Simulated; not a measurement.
A computed series for YN: response to strain

Consider YN in the rock salt structure (space group Fm-3m, No. 225; a = 4.906 Å). Axes: x, y, z lie along the cube axes.

Strains are applied to the cell and any free atomic positions relax; under biaxial strain the out-of-plane vector relaxes too.

Calculations: unnamed code, PBE, PAW, cutoff 420 eV, no spin-orbit coupling.

| change | smallest direct gap | out-of-plane strain | gap character |
|---|---|---|---|
| base | 0.61 eV | – | – |
| biaxial strain −3.00 %, plane normal [001], relaxed out of plane | – | – | – |
| biaxial strain −2.50 %, plane normal [001], relaxed out of plane | 0.42 eV | +1.38 % | indirect, Γ → X |
| biaxial strain −2.00 %, plane normal [001], relaxed out of plane | 0.46 eV | +1.09 % | indirect, Γ → X |
| biaxial strain −1.50 %, plane normal [001], relaxed out of plane | 0.50 eV | +0.81 % | indirect, Γ → X |
| biaxial strain −1.00 %, plane normal [001], relaxed out of plane | 0.54 eV | +0.53 % | indirect, Γ → X |
| biaxial strain +1.00 %, plane normal [001], relaxed out of plane | 0.61 eV | -0.51 % | indirect, Γ → M |
| biaxial strain +1.50 %, plane normal [001], relaxed out of plane | 0.61 eV | -0.76 % | indirect, Γ → M |
| biaxial strain +2.00 %, plane normal [001], relaxed out of plane | 0.61 eV | -1.00 % | indirect, Γ → M |
| biaxial strain +3.00 %, plane normal [001], relaxed out of plane | 0.61 eV | -1.47 % | indirect, Γ → M |

Whether these cells are dynamically stable was not tested. The final runs are not spin-polarised. Labels are those of the standard path for the cell's own space group.
